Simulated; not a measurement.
System: rutile NiF₂. Method: RPBE (plane waves, PAW).

Run with plane-wave cutoff 520 eV, 8×8×12 k mesh (along the axes of the cell as run), Fermi–Dirac smearing 0.01 eV, spin-polarised with parallel moments, scalar-relativistic PAW data made under PBE.

Cell (relaxed at this level):

```
CELL_PARAMETERS angstrom
      4.80502     0.00000     0.00000
      0.00000     4.80502     0.00000
      0.00000     0.00000     3.16060
ATOMIC_POSITIONS crystal
  Ni 0.00000 0.00000 0.00000
  Ni 0.50000 0.50000 0.50000
  F  0.30517 0.30517 0.00000
  F  0.80517 0.19483 0.50000
  F  0.19483 0.80517 0.50000
  F  0.69483 0.69483 0.00000
```
Starting moments (μB, in the order of the record's atoms Ni Ni F F F F): 2.0 2.0 0.0 0.0 0.0 0.0.

Task: Give the computed bulk modulus, band gap and pressure derivative B′ of the bulk modulus.

Result: 
- bulk modulus: 87.4 GPa
- band gap: 0.91 eV (direct)
- pressure derivative B′ of the bulk modulus: 5.8

Note: the magnetic order was assumed, not searched for or taken from measurement; the volume lies 9 % above that of the published cell; without U or exact exchange, gaps and moments of open d shells tend to come out too small; the bulk modulus comes from volumes at which shape and atoms were relaxed.

It cost about 12 core-minutes (a rough figure) of CPU time.
